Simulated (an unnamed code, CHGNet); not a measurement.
# How the equilibrium volume per atom of TeO2 (Pbca, No. 61; start mp-2125; structure not from a measured cell) moves with the method

No measured value is used here.

```tsv
level (code)	value (Å³/atom)
CHGNet-r²SCAN (CHGNet)	15.42
LDA (unnamed code)	14.31
PBE (unnamed code)	16.75
PBE-D3(BJ) (unnamed code)	…
PBE-D4 (unnamed code)	15.22
r²SCAN (unnamed code)	…
r²SCAN+rVV10 (unnamed code)	15.24
```

Problem. Some entries are withheld; supply them.

Solution. 
- PBE-D3(BJ) (unnamed code), value (Å³/atom): 15.35
- r²SCAN (unnamed code), value (Å³/atom): 15.93

CHGNet-r²SCAN, LDA, PBE, PBE-D3(BJ), PBE-D4, r²SCAN, r²SCAN+rVV10: the relaxation could not lower the start's symmetry, so the cell can be a saddle point above a distorted one. The unnamed code's density-functional and Hartree–Fock values are scalar-relativistic unless marked +SOC, with PAW data made under PBE.

Machine-learned potentials (CHGNet-r²SCAN) are trained on DFT data, which may include these solids.

A start named mp-… is a Materials Project structure, which can be a computed phase never made.
